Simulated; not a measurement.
**Zn2SnO4 in the spinel structure (space group Fd-3m, No. 227; a hypothetical normal spinel with all Sn on tetrahedral and all Zn on octahedral sites; real Zn2SnO4 is an inverse spinel, with Zn on the tetrahedral sites and Zn and Sn sharing the octahedral ones)**

```cif
data_O8Sn2Zn4
_chemical_formula_sum 'Zn4 Sn2 O8'
_space_group_name_H-M_alt 'P 1'
_space_group_IT_number 1
_cell_length_a 6.10710
_cell_length_b 6.10710
_cell_length_c 6.10710
_cell_angle_alpha 60.000
_cell_angle_beta 60.000
_cell_angle_gamma 60.000
loop_
_space_group_symop_operation_xyz
  'x, y, z'
loop_
_atom_site_label
_atom_site_type_symbol
_atom_site_fract_x
_atom_site_fract_y
_atom_site_fract_z
_atom_site_occupancy
Zn1 Zn 0.62500 0.62500 0.62500 1
Zn2 Zn 0.12500 0.62500 0.62500 1
Zn3 Zn 0.62500 0.12500 0.62500 1
Zn4 Zn 0.62500 0.62500 0.12500 1
Sn1 Sn 0.25000 0.25000 0.25000 1
Sn2 Sn 0.00000 0.00000 0.00000 1
O1 O 0.86750 0.86750 0.86750 1
O2 O 0.39750 0.86750 0.86750 1
O3 O 0.86750 0.39750 0.86750 1
O4 O 0.86750 0.86750 0.39750 1
O5 O 0.38250 0.38250 0.38250 1
O6 O 0.85250 0.38250 0.38250 1
O7 O 0.38250 0.85250 0.38250 1
O8 O 0.38250 0.38250 0.85250 1
```

The values are results of PBEsol (PAW, scalar-relativistic without spin-orbit coupling), not measurements. Settings: 6×6×6 k-points, 0.05 eV Fermi–Dirac smearing.

The volume per atom is 11.50 Å³. The density is 6.46 g/cm³. The band gap is 0.44 eV, direct at Γ, the electron mass is 0.17 mₑ and the lowest conduction-band minima above the VBM comes out as Γ 0.44 eV. The total energy is -2107.857 eV/atom (σ→0; compares only within this code and set-up).

Masses are band curvatures over ±0.01 Å⁻¹ around the edge. Stability against distortions was not tested.
